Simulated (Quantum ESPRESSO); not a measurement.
## Quantum ESPRESSO run on Cd7P10 (P1, 34 atoms in the cell): self-consistent single point

Computed with PBEsol, GBRV 1.5 ultrasoft (PBESOL) pseudopotentials (plane waves; Quantum ESPRESSO).

Input as run:

```fortran
&CONTROL
    calculation = 'scf',
    prefix = 'cd7p10',
    outdir = './tmp/',
    pseudo_dir = './',
    tprnfor = .true.,
    tstress = .true.,
/
&SYSTEM
    ibrav = 0,
    nat = 34,
    ntyp = 2,
    ecutwfc = 40,
    ecutrho = 200,
    occupations = 'fixed',
    nbnd = 136,
/
&ELECTRONS
    conv_thr = 1.0d-9,
/
ATOMIC_SPECIES
Cd   112.4140  cd_pbesol_v1.uspp.F.UPF
P     30.9738  p_pbesol_v1.5.uspp.F.UPF
ATOMIC_POSITIONS {angstrom}
Cd    3.422687198    5.888692662    1.387058729
Cd    3.373373450    5.782665822   12.644889118
Cd    6.901455319   11.607746856    8.290945688
Cd    2.261047941    0.078291748    5.633521508
Cd    5.946684541    8.846495659    2.290733702
Cd    5.996739390    2.820319021   11.654531698
Cd    4.774834894    8.606135943    9.313128547
Cd    4.818683312    3.083048354    4.718260959
Cd    3.105313570    8.913836325    5.899710599
Cd    3.037692014    2.710336232    7.997397886
Cd    6.591686740    8.607183239   12.890000835
Cd    1.848634712    3.094001483    1.025532905
Cd    5.884218833    5.827290630    6.999921619
Cd    7.018157783    0.045083828   13.938006967
P     3.999433686   10.648650545    1.815166721
P     3.983695160    0.985658216   12.201845503
P     7.515013362    6.838118439    8.761487600
P     2.810210089    4.862949771    5.164654620
P     2.831012225   10.609269977    3.679467454
P     2.817645424    0.995678612   10.366159749
P     6.307935391    6.865963334   10.591869114
P     1.613408772    4.829279441    3.351023337
P     2.105809531    7.795938592    0.059742491
P     6.752062816    3.933674214   13.881056181
P     5.641556945    9.737551589    7.006761296
P     5.566150765    1.923670696    6.892301383
P     5.044427691    6.615123011    3.192873237
P     5.041116313    4.991456745   10.718054189
P     2.907443531    0.842472884    1.836802436
P     7.669516126   10.832846906   12.154805270
P     4.108342565    5.008700726    8.733430962
P     4.124857158    6.623976946    5.196898815
P     3.882603470    0.743905937    3.759589393
P     8.546137583   10.832614589   10.198936607
K_POINTS {automatic}
3 2 1  0 0 0
CELL_PARAMETERS {angstrom}
   4.691320000     0.000000000     0.000000000
   2.345650000    11.650858000     0.000000000
   2.345650000    -0.000005000    13.958526000
```

Output, abridged:

```
     G-vector sticks info
     --------------------
     sticks:   dense  smooth     PW     G-vecs:    dense   smooth      PW
     Sum        3093    2477    687               245729   175951   25365

     bravais-lattice index     =            0
     lattice parameter (alat)  =       8.8653  a.u.
     unit-cell volume          =    5148.5997 (a.u.)^3
     number of atoms/cell      =           34
     number of atomic types    =            2
     number of electrons       =       268.00
     number of Kohn-Sham states=          136
     kinetic-energy cutoff     =      40.0000  Ry
     charge density cutoff     =     200.0000  Ry
     scf convergence threshold =      1.0E-09
     mixing beta               =       0.7000
     number of iterations used =            8  plain     mixing
     Exchange-correlation= SLA  PW   PSX  PSC
                           (   1   4  10   8   0   0   0)

     crystal axes: (cart. coord. in units of alat)
               a(1) = (   1.000000   0.000000   0.000000 )
               a(2) = (   0.499998   2.483492   0.000000 )
               a(3) = (   0.499998  -0.000001   2.975394 )

     reciprocal axes: (cart. coord. in units 2 pi/alat)
               b(1) = (  1.000000 -0.201329 -0.168044 )
               b(2) = ( -0.000000  0.402659  0.000000 )
               b(3) = (  0.000000  0.000000  0.336090 )

     ./cd_pbesol_v1.uspp.F.UPF
     Pseudo is Ultrasoft + core correction, Zval = 12.0
     Using radial grid of  889 points,  6 beta functions with:
     Q(r) pseudized with  6 coefficients,  rinner =    1.000   1.000   1.000
                                                       1.000   1.000

     ./p_pbesol_v1.5.uspp.F.UPF
     Pseudo is Ultrasoft + core correction, Zval =  5.0
     Using radial grid of  903 points,  6 beta functions with:
     Q(r) pseudized with  8 coefficients,  rinner =    1.300   1.300   1.300
   [... lines left out ...]
         5        Cd     tau(   5) = (   1.2675930   1.8857157   0.4882919  )
         6        Cd     tau(   6) = (   1.2782627   0.6011781   2.4842756  )
   [... 23 lines left out ...]
        30        P      tau(  30) = (   1.6348312   2.3091256   2.5909137  )
        31        P      tau(  31) = (   0.8757328   1.0676528   1.8616148  )
        32        P      tau(  32) = (   0.8792530   1.4119644   1.1077690  )
        33        P      tau(  33) = (   0.8276143   0.1585707   0.8013927  )
        34        P      tau(  34) = (   1.8216915   2.3090760   2.1740015  )

     number of k points=     4
                       cart. coord. in units 2pi/alat
        k(    1) = (   0.0000000   0.0000000   0.0000000), wk =   0.3333333
        k(    2) = (   0.0000000  -0.2013294  -0.0000001), wk =   0.3333333
        k(    3) = (   0.3333333  -0.0671095  -0.0560148), wk =   0.6666667
        k(    4) = (   0.3333333  -0.2684389  -0.0560148), wk =   0.6666667

     Dense  grid:   245729 G-vectors     FFT dimensions: (  40, 108, 125)

     Smooth grid:   175951 G-vectors     FFT dimensions: (  36,  96, 108)

     Initial potential from superposition of free atoms

     starting charge     260.9964, renormalised to     268.0000

     negative rho (up, down):  2.965E-01 0.000E+00
     Self-consistent Calculation

     iteration #  1     ecut=    40.00 Ry     beta= 0.70
     Davidson diagonalization with overlap
     ethr =  1.00E-02,  avg # of iterations =  2.0

     Threshold (ethr) on eigenvalues was too large:
     Diagonalizing with lowered threshold

     Davidson diagonalization with overlap
     ethr =  6.79E-04,  avg # of iterations =  2.0

     negative rho (up, down):  2.869E-01 0.000E+00

     total energy              =   -1911.66663980 Ry
     estimated scf accuracy    <       1.77740855 Ry

     iteration #  2     ecut=    40.00 Ry     beta= 0.70
     Davidson diagonalization with overlap
     ethr =  6.63E-04,  avg # of iterations =  6.8

     negative rho (up, down):  2.913E-01 0.000E+00

     total energy              =   -1911.50143107 Ry
     estimated scf accuracy    <       4.22178308 Ry

     iteration #  3     ecut=    40.00 Ry     beta= 0.70
     Davidson diagonalization with overlap
     ethr =  6.63E-04,  avg # of iterations =  5.0

     negative rho (up, down):  2.945E-01 0.000E+00

     total energy              =   -1912.38121357 Ry
     estimated scf accuracy    <       0.74165799 Ry

   [... 14 blocks of this kind left out ...]

     iteration # 18     ecut=    40.00 Ry     beta= 0.70
     Davidson diagonalization with overlap
     ethr =  1.19E-12,  avg # of iterations =  6.0

     negative rho (up, down):  2.968E-01 0.000E+00

     total energy              =   -1912.49463151 Ry
     estimated scf accuracy    <       0.00000001 Ry

     iteration # 19     ecut=    40.00 Ry     beta= 0.70
     Davidson diagonalization with overlap
     ethr =  1.19E-12,  avg # of iterations =  4.2

     negative rho (up, down):  2.968E-01 0.000E+00
     End of self-consistent calculation

          k = 0.0000 0.0000 0.0000 ( 21965 PWs)   bands (ev):

    -6.4420  -6.3560  -6.2271  -6.1696  -3.8796  -3.8435  -3.6805  -3.6730
    -3.6019  -3.5066  -3.3959  -3.3134  -3.1600  -3.0977  -2.9206  -2.9129
    -1.6740  -1.6168  -1.5571  -1.4715  -1.3204  -1.3087  -1.2649  -1.2511
    -1.2380  -1.2161  -1.2137  -1.1986  -1.1842  -1.1720  -1.1655  -1.1558
    -1.1522  -1.1375  -1.1363  -1.1275  -1.1157  -1.1085  -1.1044  -1.0995
    -1.0909  -1.0820  -1.0722  -1.0680  -1.0629  -1.0515  -1.0399  -1.0269
    -1.0226  -1.0212  -1.0110  -0.9992  -0.9914  -0.9845  -0.9734  -0.9640
    -0.9625  -0.9524  -0.9439  -0.9413  -0.9242  -0.9195  -0.9142  -0.9038
    -0.8850  -0.8835  -0.8631  -0.8579  -0.8510  -0.8386  -0.8306  -0.8215
    -0.8146  -0.8112  -0.8058  -0.7993  -0.7872  -0.7859  -0.7711  -0.7085
    -0.6923  -0.6563  -0.5686  -0.5147  -0.4435  -0.1853   0.9256   1.0558
     1.1376   1.2204   1.8720   1.9441   2.0423   2.0803   2.2185   2.3286
     2.5668   2.7373   2.7866   2.9201   3.0900   3.2049   3.3993   3.6151
     3.7146   4.1489   4.2226   4.2496   4.3300   4.4241   4.7958   4.8750
     5.0872   5.2170   5.3149   5.3911   5.4032   5.4762   5.6313   5.7944
     5.8494   5.8685   5.9381   6.0286   6.1043   6.1731   6.2602   6.3145
     6.3877   6.4260   6.4474   6.5489   6.6606   7.0759   8.0646   8.1725

          k = 0.0000-0.2013-0.0000 ( 21944 PWs)   bands (ev):

    -6.4300  -6.3605  -6.2196  -6.1884  -3.8791  -3.7832  -3.7415  -3.6277
    -3.5991  -3.5663  -3.3969  -3.3126  -3.1163  -3.0943  -2.9400  -2.9254
    -1.6749  -1.6247  -1.5273  -1.4787  -1.3139  -1.2951  -1.2849  -1.2688
    -1.2286  -1.2178  -1.2108  -1.1920  -1.1851  -1.1777  -1.1680  -1.1641
    -1.1537  -1.1492  -1.1394  -1.1384  -1.1268  -1.1244  -1.1046  -1.0967
    -1.0931  -1.0904  -1.0704  -1.0683  -1.0470  -1.0342  -1.0299  -1.0227
    -1.0100  -1.0079  -1.0018  -0.9959  -0.9890  -0.9799  -0.9765  -0.9648
    -0.9638  -0.9541  -0.9507  -0.9418  -0.9264  -0.9190  -0.9108  -0.9018
    -0.8978  -0.8903  -0.8861  -0.8775  -0.8727  -0.8639  -0.8373  -0.8368
   [... lines left out ...]
     highest occupied, lowest unoccupied level (ev):     7.0759    7.9772
!    total energy              =   -1912.49463151 Ry
   [... lines left out ...]

     negative rho (up, down):  2.968E-01 0.000E+00

     Forces acting on atoms (cartesian axes, Ry/au):

     atom    1 type  1   force =    -0.01531005    0.00009986   -0.01110416
     atom    2 type  1   force =     0.00530200    0.00677976   -0.00645277
     atom    3 type  1   force =    -0.00227633   -0.00126822    0.00654090
     atom    4 type  1   force =    -0.00687570   -0.00327733    0.00186320
     atom    5 type  1   force =     0.00506925    0.01182906    0.00014438
     atom    6 type  1   force =     0.00076832   -0.01436239   -0.00020030
   [... 23 lines left out ...]
     atom   30 type  2   force =    -0.01740805   -0.00298413    0.01294388
     atom   31 type  2   force =    -0.00414494   -0.00812237    0.01006162
     atom   32 type  2   force =     0.00192447    0.01619718   -0.00950475
     atom   33 type  2   force =     0.00564971    0.01869677    0.00638879
     atom   34 type  2   force =     0.00301479    0.01749569   -0.00515532

     Total force =     0.089687     Total SCF correction =     0.000068

     negative rho (up, down):  2.968E-01 0.000E+00
          total   stress  (Ry/bohr**3)                   (kbar)     P=      -31.22
  -0.00017770   0.00000618  -0.00000097          -26.14        0.91       -0.14
   0.00000618  -0.00024542  -0.00000754            0.91      -36.10       -1.11
  -0.00000097  -0.00000754  -0.00021367           -0.14       -1.11      -31.43

   JOB DONE.
```

The run converged in 19 iterations.

The starting cell comes from a database of computed structures (which also holds hypothetical and non-ambient phases and stackings), without a prior relaxation at this level. The atoms sit slightly off the sites of a more symmetric, face-centred orthorhombic structure: hence the label P1, and the forces are those of a distorted crystal, not of the equilibrium one. With a pressure of about -3 GPa the cell is away from its equilibrium volume at this level.

Cost on one core of a shared machine: roughly 10 min.
